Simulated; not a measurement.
## Sn, response to strain

The parent structure is Sn in the diamond structure (space group Fd-3m, No. 227; a = 6.566 Å). Axes: x, y, z lie along the cube axes.

Strains are applied to the cell and any free atomic positions relax.

All numbers come from r2SCAN, scalar-relativistic without spin-orbit coupling.

Notes on the quantities. pressure: mean of the normal stresses, compression positive.

```json
[
 {"case": "base", "pressure": "0.0 GPa", "volume per atom": "35.39 Å³"},
 {"case": "uniaxial strain ε_zz = +0.50 %", "pressure": "-0.2 GPa", "volume per atom": "35.57 Å³"},
 {"case": "uniaxial strain ε_zz = +1.00 %", "pressure": "-0.4 GPa", "volume per atom": "35.75 Å³"},
 {"case": "uniaxial strain ε_zz = +1.50 %", "pressure": "-0.6 GPa", "volume per atom": "35.92 Å³"},
 {"case": "uniaxial strain ε_zz = +2.00 %", "pressure": "[?]", "volume per atom": "36.10 Å³"},
 {"case": "uniaxial strain ε_zz = +2.50 %", "pressure": "-1.0 GPa", "volume per atom": "36.28 Å³"},
 {"case": "uniaxial strain ε_zz = +3.00 %", "pressure": "-1.2 GPa", "volume per atom": "36.45 Å³"}
]
```

### Question
Fill in the withheld entries from the trend.

### Answer

- uniaxial strain ε_zz = +2.00 %, pressure: -0.8 GPa

Stability against distortions was not tested.
